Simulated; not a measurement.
Consider the following.

```xyz
2
Lattice="0.0278 2.9431 2.8658 2.9431 0.0278 2.8658 2.9709 2.9709 0.0000" Properties=species:S:1:pos:R:3 pbc="T T T"
Cd     0.0000     0.0000     0.0123
S      1.4855     1.4855     1.4206
```

All values below come from PBEsol with spin-orbit coupling, rigid bands (plane waves, PAW). Condition of this run: uniaxial stress along [110] of -1 GPa (compression positive) (the target of the relaxation). Geometry: cell and atoms relaxed with PBEsol, then loaded as said.

What conductivity effective mass do dilute holes have at 300 K?

0.84 (x), 0.84 (y), 0.76 (z) mₑ, from the diagonal elements of the conductivity tensor. x and y are not principal axes under this load: the tensor has a sizeable negative xy element, so holes are markedly heavier along the stretched [110] direction than at right angles to it in the xy plane.

Predict the electron conductivity mass (n e² τ/σ) at 300 K, by direction if it differs.

0.127 (x), 0.127 (y), 0.123 (z) mₑ, again from the diagonal elements; for electrons the xy element is small.

And the band gap?

0.94 eV at this level; semilocal functionals usually fall short of the measured gap.

Rigid bands, one relaxation time for all states, no polarons.

Zinc-blende CdS under load (space group Imm2) is not the form stable at room temperature and pressure; it is a metastable, high-pressure, high- or low-temperature or hypothetical form.
